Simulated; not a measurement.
Starting geometry of a relaxation of a model of amorphous Si24O56Al2P2, as a machine-learned potential (CHGNet) left it. It is a model cell: composition and starting density were chosen by hand, and all elements were melted together.

```yaml
crystal:
  lattice:
    - [10.75554, 0.00000, 0.00000]
    - [0.00000, 10.75554, 0.00000]
    - [0.00000, 0.00000, 10.75554]
  atoms:
    - { symbol: Si, position: [0.93195, 0.65783, 0.56358] }
    - { symbol: Si, position: [0.10686, 0.03835, 0.50464] }
    - { symbol: Si, position: [0.86926, 0.40649, 0.67409] }
    - { symbol: Si, position: [0.35914, 0.95224, 0.91615] }
    - { symbol: Si, position: [0.50523, 0.50775, 0.42244] }
    - { symbol: Si, position: [0.77096, 0.14074, 0.69444] }
    - { symbol: Si, position: [0.94730, 0.90114, 0.67828] }
    - { symbol: Si, position: [0.86261, 0.14715, 0.95630] }
    - { symbol: Si, position: [0.94927, 0.18967, 0.32810] }
    - { symbol: Si, position: [0.95179, 0.99082, 0.13912] }
    - { symbol: Si, position: [0.65019, 0.16922, 0.29152] }
    - { symbol: Si, position: [0.37889, 0.29334, 0.29683] }
    - { symbol: Si, position: [0.29356, 0.86991, 0.38349] }
    - { symbol: Si, position: [0.28372, 0.66574, 0.95530] }
    - { symbol: Si, position: [0.88618, 0.40480, 0.09158] }
    - { symbol: Si, position: [0.90981, 0.75231, 0.27743] }
    - { symbol: Si, position: [0.11685, 0.39008, 0.23072] }
    - { symbol: Si, position: [0.32283, 0.18326, 0.56668] }
    - { symbol: Si, position: [0.45792, 0.75327, 0.57815] }
    - { symbol: Si, position: [0.51105, 0.59913, 0.82554] }
    - { symbol: Si, position: [0.51681, 0.00190, 0.66259] }
    - { symbol: Si, position: [0.78944, 0.55753, 0.87312] }
    - { symbol: Si, position: [0.08429, 0.99932, 0.91094] }
    - { symbol: Si, position: [0.44923, 0.02410, 0.19208] }
    - { symbol: O, position: [0.98641, 0.10926, 0.44825] }
    - { symbol: O, position: [0.41186, 0.06222, 0.57205] }
    - { symbol: O, position: [0.06688, 0.64057, 0.62479] }
    - { symbol: O, position: [0.60298, 0.04349, 0.22546] }
    - { symbol: O, position: [0.85269, 0.52458, 0.57200] }
    - { symbol: O, position: [0.86693, 0.77934, 0.63602] }
    - { symbol: O, position: [0.80327, 0.51188, 0.02081] }
    - { symbol: O, position: [0.18019, 0.59760, 0.87724] }
    - { symbol: O, position: [0.65420, 0.63098, 0.86298] }
    - { symbol: O, position: [0.50658, 0.41932, 0.54978] }
    - { symbol: O, position: [0.43141, 0.98196, 0.04749] }
    - { symbol: O, position: [0.99762, 0.12098, 0.20222] }
    - { symbol: O, position: [0.62989, 0.10135, 0.65631] }
    - { symbol: O, position: [0.76845, 0.43488, 0.78601] }
    - { symbol: O, position: [0.32529, 0.24696, 0.43276] }
    - { symbol: O, position: [0.84531, 0.27101, 0.03846] }
    - { symbol: O, position: [0.91095, 0.90178, 0.25453] }
    - { symbol: O, position: [0.40332, 0.91298, 0.28750] }
    - { symbol: O, position: [0.18149, 0.13612, 0.59380] }
    - { symbol: O, position: [0.82166, 0.26705, 0.62498] }
    - { symbol: O, position: [0.78372, 0.69668, 0.22092] }
    - { symbol: O, position: [0.54860, 0.26978, 0.31877] }
    - { symbol: O, position: [0.03147, 0.70673, 0.18665] }
    - { symbol: O, position: [0.02626, 0.32022, 0.33218] }
    - { symbol: O, position: [0.03934, 0.41353, 0.10024] }
    - { symbol: O, position: [0.45605, 0.69117, 0.71720] }
    - { symbol: O, position: [0.45819, 0.97820, 0.80296] }
    - { symbol: O, position: [0.24611, 0.65403, 0.10885] }
    - { symbol: O, position: [0.48931, 0.45382, 0.77537] }
    - { symbol: O, position: [0.83337, 0.42511, 0.23088] }
    - { symbol: O, position: [0.01822, 0.90224, 0.81423] }
    - { symbol: O, position: [0.00915, 0.41048, 0.72970] }
    - { symbol: O, position: [0.42357, 0.60686, 0.94946] }
    - { symbol: O, position: [0.22198, 0.74806, 0.31799] }
    - { symbol: O, position: [0.40607, 0.44840, 0.32407] }
    - { symbol: O, position: [0.93648, 0.70125, 0.41545] }
    - { symbol: O, position: [0.63868, 0.51465, 0.36027] }
    - { symbol: O, position: [0.37396, 0.27672, 0.67829] }
    - { symbol: O, position: [0.30408, 0.81191, 0.92480] }
    - { symbol: O, position: [0.29556, 0.49696, 0.63623] }
    - { symbol: O, position: [0.00639, 0.13114, 0.90661] }
    - { symbol: O, position: [0.83438, 0.02582, 0.04717] }
    - { symbol: O, position: [0.06533, 0.93964, 0.05196] }
    - { symbol: O, position: [0.23157, 0.03369, 0.89234] }
    - { symbol: O, position: [0.38481, 0.15643, 0.21308] }
    - { symbol: O, position: [0.24891, 0.32737, 0.21009] }
    - { symbol: O, position: [0.14597, 0.53382, 0.28817] }
    - { symbol: O, position: [0.33231, 0.82129, 0.52105] }
    - { symbol: O, position: [0.55686, 0.86940, 0.59751] }
    - { symbol: O, position: [0.48258, 0.65028, 0.47143] }
    - { symbol: O, position: [0.76337, 0.15563, 0.84523] }
    - { symbol: O, position: [0.79277, 0.18606, 0.32597] }
    - { symbol: O, position: [0.91821, 0.62514, 0.84145] }
    - { symbol: O, position: [0.06133, 0.91723, 0.57937] }
    - { symbol: O, position: [0.19534, 0.98413, 0.39253] }
    - { symbol: O, position: [0.85887, 0.02236, 0.66538] }
    - { symbol: Al, position: [0.06181, 0.56416, 0.77085] }
    - { symbol: Al, position: [0.73477, 0.54826, 0.24425] }
    - { symbol: P, position: [0.16243, 0.66035, 0.22343] }
    - { symbol: P, position: [0.40616, 0.41943, 0.65848] }
```

These are PBE, scalar-relativistic without spin-orbit coupling (plane waves to 420 eV, PAW) values and carry that method's errors. Sampling: the zone centre alone; Fermi-Dirac width 0.02 eV; no spin polarisation. The cell is held.

Bonds are counted up to Si-Si 2.60 Å, Si-O 2.24 Å, Si-Al 2.55 Å, Si-P 2.55 Å, O-O 1.58 Å, O-Al 2.24 Å, O-P 2.08 Å, Al-Al 2.66 Å, Al-P 2.51 Å, P-P 2.50 Å. Two cations that share two anions don't count as bonded, nor two that share one unless they lie closer than Si-Si 2.38 Å, Si-Al 2.48 Å, Si-P 2.33 Å, Al-Al 2.59 Å, Al-P 2.44 Å, P-P 2.29 Å.

**Question.** What does the relaxation do?

**Answer.** The energy falls by 7 meV/atom in 34 steps, and the largest force component goes from 0.64 to 0.013 eV/Å. The calculation finished and met its thresholds. Stress components of up to 1.8 GPa stay. Mean coordination at one set of cut-offs (metal atoms count anions alone where O, N, F or Cl are present): Si 4.00 to 4.00, O 1.98 to 2.02, Al 3.50 to 4.50, P 4.00 to 4.00. A later run seeded with moments lost them.

**Question.** How do the atoms move (Å, apart from the cell's own change and a common shift)?

**Answer.** 
| atom | dx | dy | dz |
|---|---|---|---|
| Al82 | 0.44 | -0.35 | 1.33 |
| O34 | -1.10 | 0.49 | -0.06 |
| O64 | -0.48 | -0.36 | 0.94 |
| O61 | 0.03 | -0.46 | 0.89 |
| O45 | 0.12 | -0.39 | 0.77 |
| O60 | 0.52 | 0.28 | 0.05 |
| O46 | -0.01 | -0.22 | 0.50 |
| O29 | 0.21 | -0.01 | -0.47 |
| P84 | -0.36 | 0.00 | 0.21 |
| O54 | -0.36 | -0.07 | 0.10 |
| O74 | 0.17 | 0.11 | -0.32 |
| O38 | -0.05 | 0.08 | -0.35 |
| O69 | 0.13 | 0.27 | -0.20 |
| O49 | -0.25 | 0.15 | 0.18 |
| O41 | -0.20 | -0.17 | -0.17 |
| Si15 | -0.27 | 0.07 | 0.12 |
| O59 | 0.23 | -0.06 | -0.18 |
| Si1 | 0.28 | 0.07 | -0.07 |
| O42 | -0.04 | 0.24 | -0.17 |
| O35 | 0.07 | 0.24 | -0.15 |
| Al81 | 0.20 | -0.19 | -0.09 |
| O32 | -0.14 | 0.24 | 0.05 |
| O50 | 0.02 | -0.06 | -0.27 |
| O77 | 0.07 | -0.17 | -0.21 |
| Si24 | 0.05 | 0.21 | -0.15 |
| Si19 | 0.11 | 0.03 | -0.23 |
| O56 | -0.01 | -0.08 | -0.23 |
| O27 | 0.21 | -0.10 | -0.04 |
| O72 | 0.11 | 0.04 | -0.20 |
| Si3 | 0.02 | -0.04 | -0.22 |
| O57 | -0.02 | 0.04 | -0.22 |
| O58 | 0.07 | 0.09 | -0.17 |
| O31 | -0.07 | -0.07 | -0.18 |
| O28 | 0.04 | 0.15 | -0.13 |
| O26 | 0.10 | 0.03 | -0.17 |
| O75 | 0.11 | 0.16 | -0.05 |
| O33 | 0.02 | -0.02 | -0.19 |
| Si13 | 0.04 | 0.10 | -0.16 |
| Si20 | 0.01 | 0.02 | -0.18 |
| Si22 | 0.03 | -0.06 | -0.17 |
| O63 | 0.08 | 0.07 | 0.14 |
| O44 | 0.01 | -0.05 | -0.17 |
| O51 | -0.07 | -0.04 | -0.15 |
| O76 | 0.02 | -0.11 | 0.13 |
| Si17 | -0.14 | 0.07 | 0.06 |
| O53 | 0.00 | 0.00 | -0.16 |
| O36 | -0.04 | -0.12 | 0.10 |
| O39 | -0.14 | 0.03 | -0.07 |
| O70 | -0.14 | 0.06 | 0.05 |
| O30 | 0.14 | -0.06 | -0.02 |
| Si16 | 0.08 | -0.09 | 0.09 |
| O40 | -0.06 | 0.00 | 0.13 |
| Si11 | 0.01 | -0.01 | 0.15 |
| O52 | 0.05 | -0.13 | -0.03 |
| O73 | 0.07 | 0.02 | -0.12 |
| O78 | 0.08 | 0.01 | 0.10 |
| Si12 | -0.11 | 0.05 | -0.04 |
| O48 | -0.10 | 0.00 | 0.06 |
| O43 | 0.09 | -0.06 | 0.03 |
| O62 | 0.06 | -0.04 | -0.08 |
| Si5 | -0.08 | -0.02 | 0.06 |
| O25 | 0.04 | -0.01 | 0.09 |
| Si9 | 0.00 | -0.07 | 0.07 |
| Si18 | 0.04 | -0.02 | -0.09 |
| Si21 | 0.02 | 0.00 | -0.09 |
| O65 | 0.02 | 0.06 | 0.06 |
| Si4 | 0.00 | 0.07 | -0.07 |
| O55 | -0.06 | 0.03 | 0.07 |
| Si8 | 0.01 | 0.08 | 0.03 |
| Si10 | -0.07 | -0.05 | -0.02 |
| O71 | 0.01 | 0.05 | 0.06 |
| Si2 | 0.05 | -0.03 | 0.04 |
| Si14 | 0.00 | 0.06 | -0.03 |
| O68 | -0.03 | 0.00 | -0.06 |
| P83 | 0.03 | 0.00 | -0.05 |
| O47 | 0.00 | -0.04 | -0.04 |
| O66 | -0.01 | 0.03 | -0.05 |
| Si7 | 0.04 | -0.01 | 0.04 |
| Si23 | -0.02 | 0.04 | 0.04 |
| Si6 | 0.04 | 0.00 | -0.03 |
| O80 | -0.01 | -0.05 | 0.01 |
| O37 | 0.03 | -0.01 | 0.03 |
| O79 | -0.03 | 0.01 | -0.03 |
| O67 | -0.01 | 0.01 | 0.03 |
